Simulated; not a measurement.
Base system: SiC (space group Pnma, No. 62; a = 5.814 Å, b = 3.125 Å, c = 5.189 Å).

Calculations: PBEsol, PAW, 420 eV (spin-orbit coupling left out).

Base values:

| Property | Value |
|---|---|
| Gap character | indirect, Γ → U |
| Gap between the host's bands | 2.49 eV |

One thing is altered: 1.89 holes added to each cell, a density of 2.0×10^22 cm⁻³, with a uniform compensating background and a 300 K Fermi–Dirac width. The cell is held fixed and the atoms are relaxed again, so the changes include their shifts (the longest Si–C bond grows from 1.95 to 2.03 Å).

**Question.** What does the calculation give for the Fermi level from band edge after the change?

**Answer.** The Fermi level relative to the doped band's edge (positive inside the band; to 0.05 eV) comes out as +0.85 eV.

**Question.** Predict the new gap character.

**Answer.** The gap character changes from indirect, Γ → U to indirect, k = (0.125, 0.133, 0) in the run's primitive reciprocal basis → U. The first k is a point of the 8 × 15 × 9 mesh, so the band maximum is located only to within the mesh spacing.

**Question.** Estimate the effect on the gap between the host's bands.

**Answer.** The gap between the host's bands rises by 0.49 eV, from 2.49 eV to 2.98 eV.

Charged cell with a jellium background: band edges are those of the host's band count, and energies are not comparable with the neutral cell. Relaxations can't break the symmetry they start with, and stability was not tested. SiC in this structure type is a model phase that may not exist. This is not the ambient-pressure structure of SiC.
